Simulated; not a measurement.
**Response to strain in MgS**

Consider MgS in the rock salt structure (space group Fm-3m, No. 225; a = 5.230 Å). Axes: x, y, z lie along the cube axes.

Strains are applied to the cell and any free atomic positions relax; under biaxial strain the out-of-plane vector relaxes too.

Computed with PBE (PAW, no spin-orbit coupling).

```csv
"biaxial strain, plane normal [111], relaxed out of plane (%)",band gap (eV)
0,2.76
0.42,?
0.83,2.66
1.25,2.60
1.67,2.55
2.08,2.50
2.5,2.45
```

Problem. Fit E_g = E₀ + Dε (ε in %) to the rows shown and predict the withheld row.

Solution. Least squares on the printed values gives E₀ = 2.76 eV, D = -125 meV per % of strain (largest residual 0.00 eV); this predicts 2.71 eV, and the run gives 2.71 eV, in agreement.

Stability against distortions was not tested.
